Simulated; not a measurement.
Structures of equal composition on the (100) surface of rock-salt TaC: Mo on all Ta sites of the second plane; Mo on all Ta sites of the top plane. The slabs share one bottom face, and each structure is named by its start. These are constructed structures in small cells; real faces may alloy, dewet or reconstruct in larger ones, and not all known structures of the face are among them. Slabs of six atomic planes, Fermi-Dirac smearing of 0.1 eV. Bottom of the slabs: a bare face, its two planes held. Relaxed from the named starts with such symmetry as they have, on meshes of like density; energies extrapolated to zero smearing; no spin-orbit coupling, no U. Spin-polarised runs, if any, are marked in brackets, and their order is one that fits the cell; the others ran without spin.

Host crystal: rock-salt TaC, a metal or without a clear band gap (PBE).

Calculation: PBE (plane waves to 420 eV, PAW).

Problem. Rank these by energy per 1x1 cell (lowest first), as PBE gives it.

Solution. Mo on all Ta sites of the second plane (0.000 eV), Mo on all Ta sites of the top plane (0.117 eV)
